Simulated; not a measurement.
```yaml
crystal:
  lattice:
    - [4.05029, 0.00000, 0.00000]
    - [0.00000, 6.67414, 0.00000]
    - [0.00000, 0.00000, 35.01945]
  atoms:
    - { symbol: Ga, position: [0.00000, 0.00231, 0.00271] }
    - { symbol: As, position: [0.00000, 0.37081, 0.00099] }
    - { symbol: Ga, position: [0.50000, 0.48286, 0.03536] }
    - { symbol: As, position: [0.50000, 0.86009, 0.03354] }
    - { symbol: Ga, position: [0.50000, 0.99020, 0.10057] }
    - { symbol: As, position: [0.50000, 0.36392, 0.10223] }
    - { symbol: Ga, position: [0.00000, 0.48966, 0.13523] }
    - { symbol: As, position: [0.00000, 0.86378, 0.13404] }
    - { symbol: Ga, position: [0.00000, 0.99060, 0.20091] }
    - { symbol: As, position: [0.00000, 0.36461, 0.20191] }
    - { symbol: Ga, position: [0.50000, 0.49070, 0.23513] }
    - { symbol: As, position: [0.50000, 0.86470, 0.23435] }
    - { symbol: Ga, position: [0.50000, 0.99087, 0.30115] }
    - { symbol: As, position: [0.50000, 0.36488, 0.30186] }
    - { symbol: Ga, position: [0.00000, 0.49087, 0.33520] }
    - { symbol: As, position: [0.00000, 0.86488, 0.33448] }
    - { symbol: Ga, position: [0.00000, 0.99070, 0.40121] }
    - { symbol: As, position: [0.00000, 0.36470, 0.40200] }
    - { symbol: Ga, position: [0.50000, 0.49060, 0.43543] }
    - { symbol: As, position: [0.50000, 0.86461, 0.43444] }
    - { symbol: Ga, position: [0.50000, 0.98966, 0.50111] }
    - { symbol: As, position: [0.50000, 0.36378, 0.50231] }
    - { symbol: Ga, position: [0.00000, 0.49020, 0.53578] }
    - { symbol: As, position: [0.00000, 0.86392, 0.53412] }
    - { symbol: Ga, position: [0.00000, 0.98286, 0.60099] }
    - { symbol: As, position: [0.00000, 0.36009, 0.60281] }
    - { symbol: Ga, position: [0.50000, 0.50231, 0.63363] }
    - { symbol: As, position: [0.50000, 0.87081, 0.63536] }
    - { symbol: Mg, position: [0.50000, 0.02069, 0.70423] }
    - { symbol: S, position: [0.50000, 0.39680, 0.70023] }
    - { symbol: Mg, position: [0.00000, 0.52735, 0.73329] }
    - { symbol: S, position: [0.00000, 0.89916, 0.73756] }
    - { symbol: Mg, position: [0.00000, 0.02577, 0.80348] }
    - { symbol: S, position: [0.00000, 0.40022, 0.79976] }
    - { symbol: Mg, position: [0.50000, 0.52577, 0.83287] }
    - { symbol: S, position: [0.50000, 0.90022, 0.83658] }
    - { symbol: Mg, position: [0.50000, 0.02735, 0.90305] }
    - { symbol: S, position: [0.50000, 0.39916, 0.89879] }
    - { symbol: Mg, position: [0.00000, 0.52069, 0.93212] }
    - { symbol: S, position: [0.00000, 0.89680, 0.93612] }
```

Values marked by level come from PBE (plane waves to 420 eV, PAW); HSE06 (plane waves to 420 eV, PAW). Geometries and values that name no level are of the first. No spin–orbit coupling; PBE gaps are too small against experiment. Its k-point mesh 8×5×1, Fermi–Dirac width 0.01 eV. HSE06 ran on meshes of its own (5×3×3); its edges and gaps are taken over the mesh and over extra points off it, mostly where PBE has its edges.

### Question
This cell holds two materials in layers. Name them, and give its gap and band alignment.

### Answer
A (10-10) superlattice of 7 layers of GaAs and 3 of MgS (both in the wurtzite type), in-plane lattice that of GaAs; the cell holds Ga14As14Mg6S6 (GaAs and MgS held in this type, which need not be the stable form). Offsets are the edge of MgS less that of GaAs.
strain of bulk MgS held on this lattice, in plane and along the normal: -0.10 and +2.79 %, then -1.19 %
PBE gap of the superlattice over the mesh and listed points off it: 0.42 eV
valence offset, MgS less GaAs (PBE): -2.12 eV
valence offset, MgS less GaAs (HSE06 edges on the PBE line-up): -2.47 eV
